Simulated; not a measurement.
By hand: energy of one form of Si3N4 over another

We look at the energy of one form of Si3N4 over another. The value is E(A) − E(B), in meV per atom.

A: Si3N4 (Fd-3m), 14 atoms in the cell; this is a structure built by hand that this text hasn't matched to a measured one.
```yaml
crystal:
  lattice:
    - [0.00000, 3.89428, 3.89428]
    - [3.89428, 0.00000, 3.89428]
    - [3.89428, 3.89428, 0.00000]
  atoms:
    - { symbol: Si, position: [0.12500, 0.12500, 0.12500] }
    - { symbol: Si, position: [0.12500, 0.62500, 0.12500] }
    - { symbol: Si, position: [0.12500, 0.12500, 0.62500] }
    - { symbol: Si, position: [0.62500, 0.12500, 0.12500] }
    - { symbol: Si, position: [0.75000, 0.75000, 0.75000] }
    - { symbol: Si, position: [0.50000, 0.50000, 0.50000] }
    - { symbol: N, position: [0.36754, 0.36754, 0.36754] }
    - { symbol: N, position: [0.36754, 0.89738, 0.36754] }
    - { symbol: N, position: [0.36754, 0.36754, 0.89738] }
    - { symbol: N, position: [0.89738, 0.36754, 0.36754] }
    - { symbol: N, position: [0.88246, 0.88246, 0.88246] }
    - { symbol: N, position: [0.88246, 0.35262, 0.88246] }
    - { symbol: N, position: [0.88246, 0.88246, 0.35262] }
    - { symbol: N, position: [0.35262, 0.88246, 0.88246] }
```

B: Si3N4 (P6₃/m), 14 atoms in the cell.
```
N4Si3
1.0
    0.00000     0.00000     2.92624
    7.66222     0.00000     0.00000
   -3.83111     6.63568     0.00000
Si N
6 8
Cartesian
 -1.39024   5.47400   2.19468
  5.22135   1.16168   0.73156
  2.22648   1.53302   0.73156
  1.60463   5.10266   2.19468
 -0.21439   2.69470   2.19468
  4.04551   3.94098   0.73156
  0.00000   4.42379   2.19468
  3.83111   2.21189   0.73156
  4.85878   4.44594   2.19468
 -1.02767   2.18973   0.73156
 -1.42091   6.43080   0.73156
  5.25202   0.20488   2.19468
  1.38253   1.98485   2.19468
  2.44858   4.65083   0.73156
```

Setting: static, neutral cells (PAW) whose structures rest at the PBE level. The program runs with its PAW set soft_1. Other levels take these structures. The lattices are those relaxed with PBE, so at other levels the solids can be strained. A dispersion term (D3(BJ), or D4 for r2SCAN) was computed beside these levels and is taken off wherever the name lacks it. No phonons were computed, so the higher form may be unstable once its symmetry is let go.

Total energies of the cells in eV, at zero smearing width. They compare only within one column; the weights balance every element.

| cell | atoms | weight | r2SCAN |
|---|---|---|---|
| A: Si3N4 (Fd-3m) | 14 | +1 | -6928.51878 |
| B: Si3N4 (P6₃/m) | 14 | −1 | -6930.78244 |

r2SCAN: (-6928.51878) − (-6930.78244) = 2.264 eV; dividing by 14 atoms gives 162 meV/atom.

What follows from the r2SCAN value: Against the thermal energy at 300 K, k_BT = 25.9 meV, the difference of 161.7 meV per atom is 6.2 k_BT. To turn the order at 1000 K, where k_BT = 86.2 meV, the higher one would need 1.9 k_B per atom more entropy.
